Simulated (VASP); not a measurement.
## TaC: stress against strain

TaC (rock salt, Fm-3m, 10.804 Å³/atom and stress up to 0.06 GPa in the relaxed cell, cube axes along x, y and z) under an equal strain ε along x and y, with z held. LDA in VASP (plane waves, PAW), 600 eV, 18×18×18 Γ-centred mesh, Methfessel-Paxton smearing 0.10 eV; ions are relaxed, or left where forces stay under 0.02 eV/Å, within the symmetry of each cell. Stress is positive for a compressed cell.

Here s stands for strain and y for stress xx.

| strain (%) | stress xx (GPa) |
|---|---|
| -3.00 | ? |
| -1.50 | 15.11 |
| -1.00 | 9.70 |
| -0.50 | 4.64 |
| 0.00 | -0.06 |
| 0.50 | -4.44 |
| 1.00 | -8.56 |
| 1.50 | -12.45 |

Q: Fit y against s with a straight line, and predict the withheld value at s = -3.00.

A: Means: s 0, y 0.563. About the means, the sum of products is -64.140 and the sum of squares of s is 7.0000; the slope is their ratio. Least squares gives y = 0.563 - 9.1629·s. Residuals (row less fit): 0.803, -0.026, -0.504, -0.623, -0.422, 0.040, 0.731; standard error 0.633 (degrees of freedom: 5). The slope gives the elastic constants C11 + C12 = about 920 GPa. At the withheld row, y = 0.563 - 9.1629 × (-3.0) = 28.052 GPa. The calculation gives 33.64 GPa, 5.588 GPa above the prediction (12.1 % of the range of y in the table). The row lies outside the fitted rows, so this is an extrapolation. From the scatter of the fitted rows alone, a prediction at this place has a standard error of 0.986 GPa, so the miss is 5.7 times that.

A polynomial of degree 2 through the 12 other runs of the series gives 33.02 there, so most of the miss is curvature that the fit leaves out. In a metal these values are sensitive to mesh and smearing; energies are taken to zero smearing, stresses follow the free energy. For TaC: the electron count is odd and the run is not spin-polarised, which forces a metal. Rows are the converged runs of the series near zero and its far end, less any whose ions stayed unrelaxed beside relaxed ones; series whose fitted rows scatter by over a few per cent of the range, as at a crossing or softening among them, aren't shown in this form. Most that stay on the fit to the last digits aren't either.
